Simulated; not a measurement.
Start of a relaxation of polar orthorhombic HfO2 (1 0 0) on diamond (0 0 1) (film strained to the substrate, faces as cut), prepared with a machine-learned potential:

```xyz
100
Lattice="5.0509 0.0000 0.0048 0.0000 5.0509 -0.0015 1.0835 1.2528 32.8645" Properties=species:S:1:pos:R:3 pbc="T T T"
C      5.0626     5.0756     1.7834
C      2.5313     5.0773     1.7895
C      5.0589     2.5545     1.7871
C      2.5344     2.5564     1.8044
C      1.2773     5.6015     1.0891
C      3.7930     4.5412     1.1002
C      1.2819     2.0382     1.0438
C      3.7840     3.0863     1.0700
C      3.7974     1.2907     3.6410
C      1.2684     1.2899     3.5860
C      3.7950     3.8137     3.5900
C      1.2664     3.8121     3.6427
C      4.9965     1.2921     2.7186
C      2.5965     1.2900     2.7267
C      5.1250     3.8113     2.7235
C      2.4661     3.8164     2.7313
C      5.0545     5.0758     5.4126
C      2.5290     5.0758     5.4078
C      5.0544     2.5494     5.4175
C      2.5291     2.5493     5.4137
C      1.2658     5.0844     4.5111
C      3.7944     5.0696     4.5132
C      1.2664     2.5415     4.5164
C      3.7940     2.5589     4.5178
C      3.7889     1.2838     7.2019
C      1.2639     1.2837     7.1978
C      3.7889     3.8156     7.1989
C      1.2639     3.8155     7.1984
C      5.0515     1.2847     6.3099
C      2.5290     1.2845     6.3064
C      5.0544     3.8147     6.3087
C      2.5262     3.8148     6.3050
C      5.0491     5.0758     8.9969
C      2.5240     5.0759     8.9947
C      5.0489     2.5505     8.9743
C      2.5236     2.5505     8.9720
C      1.2624     5.0755     8.0981
C      3.7876     5.0751     8.1003
C      1.2622     2.5496     8.0823
C      3.7873     2.5503     8.0845
C      3.7829     1.3138    10.7743
C      1.2578     1.3138    10.7702
C      3.7826     3.7906    10.7735
C      1.2578     3.7911    10.7695
C      5.0469     1.3087     9.8799
C      2.5220     1.3087     9.8775
C      5.0469     3.7936     9.8791
C      2.5218     3.7936     9.8766
C      5.0494     5.0802    12.4524
C      2.5095     5.0812    12.4520
C      5.0445     2.5546    12.6876
C      2.5144     2.5547    12.6870
C      1.2557     5.0791    11.5983
C      3.7805     5.0786    11.6047
C      1.2560     2.5541    11.7471
C      3.7810     2.5533    11.7509
C      3.7767     0.7307    14.1786
C      1.2457     0.7701    14.2277
C      3.7780     4.3821    14.1742
C      1.2497     4.3534    14.2007
C      5.0364     1.2041    13.4877
C      2.5159     1.2025    13.4894
C      5.0441     3.9055    13.5010
C      2.5120     3.9060    13.5009
Hf     0.9384     3.6566    19.0332
Hf     3.4550     3.5920    21.2929
Hf     3.5593     0.9335    18.5587
Hf     1.1311     0.8339    16.5865
O      5.2364     2.5838    20.7422
O      2.7579     2.5726    19.5063
O      2.8620     1.7096    16.7501
O      5.3454     2.0088    17.9733
O      2.2081     4.6402    17.7456
O      4.8545     4.6149    17.5087
O      4.7207     5.0058    20.0833
O      2.1806     4.9395    20.3333
Hf     0.8876     3.6167    24.3329
Hf     3.4071     3.6138    26.6391
Hf     3.4172     0.9246    23.9783
Hf     0.9093     0.9061    21.6683
O      5.1904     2.5809    26.0991
O      2.6638     2.5921    24.8792
O      2.6798     1.9536    22.2106
O      5.1948     1.9480    23.4247
O      2.1379     4.6353    22.9771
O      4.6695     4.6115    22.6986
O      4.6559     4.9589    25.3477
O      2.1324     4.9725    25.6163
Hf     5.9854     3.6042    29.7423
Hf     3.5259     3.6160    31.7276
Hf     3.4038     5.9021    29.2780
Hf     0.8913     5.9797    27.0147
O      5.2650     2.7576    31.5122
O      2.7181     2.4857    30.3179
O      2.6782     1.9331    27.5567
O      5.2263     1.9257    28.8015
O      2.1496     4.5647    28.2262
O      4.6699     4.6154    27.9954
O      4.6273     4.9099    30.5962
O      2.2320     4.9177    30.8116
```

All values below come from PBE (plane waves to 420 eV, PAW). Scalar-relativistic, without spin–orbit coupling; the runs are not spin-polarised. Its k-point mesh 5×5×1, Fermi–Dirac width 0.05 eV.

Held fixed: cell quantities a, b, gamma; free forces relaxed under 0.04 eV/Å.

Q: What does it relax into, and how much energy is released?

A: The energy falls by 0.675 eV, and the end has space group P1.

```xyz
100
Lattice="5.0505 -0.0001 0.0634 -0.0002 5.0509 0.0213 1.4647 1.4009 32.9403" Properties=species:S:1:pos:R:3 pbc="T T T"
C      5.1118     5.0715     1.8784
C      2.5935     5.0703     1.8587
C      5.1134     2.5510     1.8627
C      2.5957     2.5493     1.8576
C      1.3363     5.6408     1.1937
C      3.8598     4.5186     1.1840
C      1.3356     2.0084     1.1115
C      3.8649     3.1079     1.1631
C      3.8328     1.2754     3.7217
C      1.3049     1.2820     3.6353
C      3.8314     3.8022     3.6783
C      1.3020     3.8042     3.7001
C      5.0211     1.2878     2.8042
C      2.6649     1.2843     2.7847
C      5.1871     3.8050     2.8160
C      2.4942     3.8065     2.7916
C      5.0703     5.0588     5.5107
C      2.5447     5.0590     5.4778
C      5.0701     2.5331     5.5025
C      2.5447     2.5331     5.4697
C      1.2926     5.0707     4.5692
C      3.8201     5.0537     4.6023
C      1.2927     2.5311     4.5613
C      3.8199     2.5436     4.5931
C      3.7844     1.2613     7.2661
C      1.2595     1.2610     7.2324
C      3.7845     3.7904     7.2742
C      1.2595     3.7898     7.2452
C      5.0559     1.2647     6.3886
C      2.5361     1.2647     6.3562
C      5.0617     3.7941     6.3991
C      2.5307     3.7942     6.3666
C      5.0239     5.0431     9.0928
C      2.4991     5.0432     9.0618
C      5.0239     2.5181     9.0603
C      2.4998     2.5183     9.0295
C      1.2479     5.0473     8.1493
C      3.7729     5.0470     8.1807
C      1.2482     2.5212     8.1249
C      3.7731     2.5224     8.1559
C      3.7397     1.2683    10.8375
C      1.2127     1.2727    10.8018
C      3.7400     3.7493    10.8477
C      1.2123     3.7519    10.8144
C      5.0123     1.2722     9.9589
C      2.4883     1.2723     9.9282
C      5.0128     3.7555     9.9698
C      2.4877     3.7559     9.9394
C      4.9860     5.0444    12.5338
C      2.4489     5.0409    12.4932
C      4.9764     2.4983    12.7772
C      2.4517     2.4969    12.7387
C      1.2018     5.0354    11.6372
C      3.7293     5.0259    11.6773
C      1.2001     2.5072    11.7818
C      3.7272     2.5046    11.8141
C      3.6911     0.6701    14.2419
C      1.1724     0.7162    14.2864
C      3.6927     4.3251    14.2577
C      1.1713     4.3296    14.1530
C      4.9688     1.1437    13.5771
C      2.4390     1.1377    13.5251
C      4.9621     3.8391    13.5951
C      2.4448     3.8385    13.5549
Hf     1.4308     3.9161    19.1103
Hf     3.9109     3.8211    21.3978
Hf     4.0799     1.1889    18.6261
Hf     1.6249     1.0724    16.6834
O      5.7327     2.8409    20.8549
O      3.2619     2.8216    19.5427
O      3.4071     1.9480    16.6196
O      5.8549     2.2713    18.0694
O      2.7358     4.9193    17.8382
O      5.3463     4.8367    17.5877
O      5.1826     5.2831    20.1740
O      2.6453     5.1641    20.4280
Hf     1.3284     3.8238    24.3921
Hf     3.8249     3.8095    26.7359
Hf     3.8600     1.1314    24.0674
Hf     1.3705     1.1397    21.7253
O      5.6356     2.7988    26.2242
O      3.1251     2.8108    24.9600
O      3.1683     2.1546    22.2781
O      5.6718     2.1407    23.5444
O      2.6068     4.8305    23.0520
O      5.1359     4.8098    22.8096
O      5.0979     5.1746    25.4659
O      2.5692     5.1909    25.7061
Hf     6.4136     3.7735    29.8798
Hf     3.9199     3.8650    31.7899
Hf     3.8055     6.0933    29.3783
Hf     1.3003     6.1799    27.0804
O      5.6559     2.9441    31.8025
O      3.1407     2.7042    30.4161
O      3.1046     2.1134    27.6483
O      5.6416     2.1272    28.9489
O      2.5419     4.7293    28.3448
O      5.0652     4.8310    28.0952
O      5.0558     5.0815    30.6765
O      2.6102     5.1683    30.9583
```
